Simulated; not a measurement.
Start from SnO (space group P4/nmm, No. 129; a = 3.7685 Å, c = 4.5571 Å; layered, stacked along the Cartesian z axis; relaxed with 0.1 eV smearing). Axes: x, y, z lie along a, b, c of the conventional cell.

Computed with PBEsol-D3(BJ), PAW, 420 eV (spin-orbit coupling left out).

For the base:

The shortest interatomic distance comes out as 2.211 Å. At this level the layers lie closer together than in real SnO, and the valence and conduction bands overlap by about 0.5 eV, so that the cell is a semimetal, whereas real SnO is a semiconductor.

Perturbation: tensor shear ε_xz = +2.00 % (engineering shear γ = 0.0400), atoms relaxed at fixed cell.

Task: What does the calculation give for the stress, energy relative to the base, shortest interatomic distance and largest internal atomic displacement after the change?

Result: The stress (xx, yy, zz, yz, xz, xy; compression positive) amounts to (0.1, 0.1, 0.2, 0.0, -1.6, 0.0) GPa; the energy rises by 3.2 meV/atom; the shortest interatomic distance decreases by 0.008 Å (2.211 Å → 2.203 Å); the largest internal atomic displacement amounts to 0.031 Å.

The cells carry an imposed strain or load. No phonon test of stability was made. The final runs are not spin-polarised.
